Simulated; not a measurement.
A bare W wire along [110], 47 atoms a period, relaxed period 4.442 Å, atoms relaxed at each strain.

| strain | energy (meV a period) | axial force (nN) |
|---|---|---|
| -0.015 | +159.9 | -7.67 |
| +0.015 | +154.4 | +7.39 |

The numbers are results of PBE (plane waves to 420 eV, PAW), not measurements. Mesh 1×1×14. No spin polarisation, so a magnetic state wasn't tested. One-dimensional cell, images about 11 Å apart. An idealised model, cut from the bulk lattice. Symmetry and one short period hold its shape; lower forms weren't sought. Values not marked SOC lack spin–orbit coupling. Buckling under compression is shut out by symmetry and the short period. Energies are free energies at a Fermi–Dirac width of 0.05 eV, from the unstrained cell.

Largest distance between nuclei across the axis 13.5 Å.

Task: Work out the axial stiffness dF/dε in two ways, and what it means for a modulus.

Result: From the forces: (+7.39 − (-7.67))/0.030 = 502 nN. From the energies: (E₊ + E₋)/(ε² c) = 0.3143 eV/(0.015² × 4.442 Å) = 314.5 eV/Å = 504 nN. The two agree to within 1 %. A modulus needs an area, which is a convention at this size: a disc as wide as the nuclei (13.5 Å) gives 351 GPa, one 2.5 Å wider 250 GPa.
